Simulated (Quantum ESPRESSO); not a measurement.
**σyy against uniaxial strain in zinc-blende SiC (space group 216): C12 (Quantum ESPRESSO, PBE)**

```xyz
2
Lattice="0.0000 2.1903 2.1903 2.1574 0.0000 2.1903 2.1574 2.1903 0.0000" Properties=species:S:1:pos:R:3 pbc="T T T"
Si     0.0000     0.0000     0.0000
C      3.2361     3.2854     3.2854
```

Computed with PBE, PSlibrary PAW (PBE) pseudopotentials (plane waves; Quantum ESPRESSO 7.5). Settings: ecutwfc = 65 Ry; ecutrho = 520 Ry; occupations = smearing; smearing = fermi-dirac; degauss = 0.000734986 Ry; potentials = {Si: Si.pbe-n-kjpaw_psl.1.0.0.UPF, C: C.pbe-n-kjpaw_psl.1.0.0.UPF}; K_POINTS = automatic 14 14 14 0 0 0; conv_thr = 1e-10 Ry; mixing_beta = 0.7. The cell above is the first row's. The rows stretch one cube axis (x) by the strain ε and hold the other two. Stress is positive in tension. In all rows fractional positions and the k mesh are held.

```csv
ε (%),σyy (GPa)
-1.5,-1.97
-1.0,-1.26
-0.5,-0.57
0.0,0.08
0.5,0.70
1.0,1.30
1.5,1.86
2.0,?
```

Taking a parabola for σyy over the 7 complete rows: Least squares gives σyy = 0.080 + 1.2771·ε - 0.0600·ε². Residuals (row less fit): 0.001, -0.003, 0.004, 0.000, -0.004, 0.003, -0.001; standard error 0.003 (degrees of freedom: 4). The slope at ε = 0, 1.2771 GPa per cent, gives C12 ≈ 100 × 1.2771 = 128 GPa, for the static lattice.

**Question.** What does the fit predict for σyy at ε = 2.0, and how far is the calculated value from it?

**Answer.** σyy = 0.080 + 1.2771 × 2.0 - 0.0600 × 2.0² = 2.394 GPa. The calculation gives 2.40 GPa, 0.006 GPa above the prediction (0.1 % of the range of σyy in the table). The row lies outside the fitted rows, so this is an extrapolation. From the scatter of the fitted rows alone, a prediction at this place has a standard error of 0.006 GPa, so the miss is 1.0 times that.

Carrying the step between the two nearest rows on in a straight line would have given 2.42, off by 0.02; series whose last step already gives the withheld value aren't shown. The reference cell has the volume at which an earlier scan in this program and functional put its minimum by a fit. This is the 3C polytype. The runs keep the symmetry of the cell, so they don't test it for distortions. The unstrained cell stands at a pressure of -0.08 GPa, and the constants belong to that pressure. By symmetry this strain leaves no force on the atoms; the largest in the rows is 0.000 eV/Å. Cutoffs and mesh are single choices, not tested for convergence of this quantity. Series with a scatter that would blur these digits, or in which a gap closes, are not shown. Strain series were run only where this level's volume lies within 10 % of a first guess from the measured size.
